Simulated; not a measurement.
The reference is ZnSiP2 in the chalcopyrite structure (space group I-42d, No. 122; a = 5.3531 Å, c = 10.4452 Å). Axes: x, y, z lie along a, b, c of the conventional cell.

Method: plane-wave PAW DFT at the PBEsol level (unnamed code 420 eV), no spin-orbit coupling.

Strains are applied to the cell and any free atomic positions relax.

One change was made to it. Results:

The valence-band top at Γ (three highest levels, from the VBM) becomes 0.00, -0.12, -0.16 eV (base: 0.00, -0.12, -0.12 eV); the electron mass goes from 1.4 mₑ along c, 0.25 mₑ across (at Γ) to 1.4 mₑ along z, 0.25 mₑ across (at Γ); the shortest interatomic distance goes up by 0.004 Å, from 2.255 Å to 2.259 Å; the gap character stays direct at Γ.

**Question.** What was done to the base?
A) uniaxial strain ε_xx = +0.75 %
B) uniaxial strain ε_xx = +2.25 %
C) uniaxial strain ε_xx = +3.00 %

**Answer.** A, uniaxial strain ε_xx = +0.75 %. For comparison, the valence-band top at Γ in the other runs: uniaxial strain ε_xx = +2.25 % gives 0.00, -0.10, -0.24 eV; uniaxial strain ε_xx = +3.00 % gives 0.00, -0.10, -0.28 eV.

Masses are band curvatures over ±0.01 Å⁻¹ around the edge. No phonon test of stability was made. k-point labels follow each cell's own Brillouin zone.
